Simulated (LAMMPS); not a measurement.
Segregation of Fe to boundaries in Al (fcc) at 0 K.

Model: classical force field (static), pair style eam/fs, file AlFe_mm.eam.fs; code LAMMPS.

Fe was tried only on a limited set of sites nearest the boundary plane, which does not reach equally deep at every boundary. "Binding sites" is the share of the tried sites that bind Fe, not of all boundary sites, and "strongest binding" is the lowest energy among them (negative: Fe prefers the boundary to the bulk).

```json
[
 {"boundary": "Σ11 symmetric tilt [1-10] (332)", "strongest binding": "-0.21 eV", "binding sites": "27 %", "boundary energy": "0.417 J/m²"},
 {"boundary": "Σ17 symmetric tilt [001] (410)", "strongest binding": "-0.37 eV", "binding sites": "11 %", "boundary energy": "0.495 J/m²"},
 {"boundary": "Σ17 symmetric tilt [1-10] (223)", "strongest binding": "-0.17 eV", "binding sites": "33 %", "boundary energy": "0.407 J/m²"},
 {"boundary": "Σ21 symmetric tilt [111] (4-51)", "strongest binding": "-0.28 eV", "binding sites": "40 %", "boundary energy": "0.455 J/m²"},
 {"boundary": "Σ27 symmetric tilt [1-10] (552)", "strongest binding": "-0.24 eV", "binding sites": "13 %", "boundary energy": "0.489 J/m²"},
 {"boundary": "Σ3 symmetric tilt [1-10] (112)", "strongest binding": "-0.30 eV", "binding sites": "29 %", "boundary energy": "0.393 J/m²"},
 {"boundary": "Σ37 symmetric tilt [001] (610)", "strongest binding": "-0.50 eV", "binding sites": "13 %", "boundary energy": "0.482 J/m²"},
 {"boundary": "Σ39 symmetric tilt [111] (5-72)", "strongest binding": "-0.21 eV", "binding sites": "13 %", "boundary energy": "0.517 J/m²"},
 {"boundary": "Σ51 symmetric tilt [1-10] (772)", "strongest binding": "-0.18 eV", "binding sites": "13 %", "boundary energy": "0.450 J/m²"},
 {"boundary": "Σ65 symmetric tilt [001] (810)", "strongest binding": "-0.59 eV", "binding sites": "33 %", "boundary energy": "0.452 J/m²"},
 {"boundary": "Σ89 symmetric tilt [001] (850)", "strongest binding": "-0.36 eV", "binding sites": "20 %", "boundary energy": "0.493 J/m²"}
]
```

Caution: the potential EAM-type AlFe_mm.eam.fs is made for dilute Fe in Al.

Caution (row Σ27 symmetric tilt [1-10] (552)): the lowest energy was reached by under three starts, so a lower structure may have been missed.
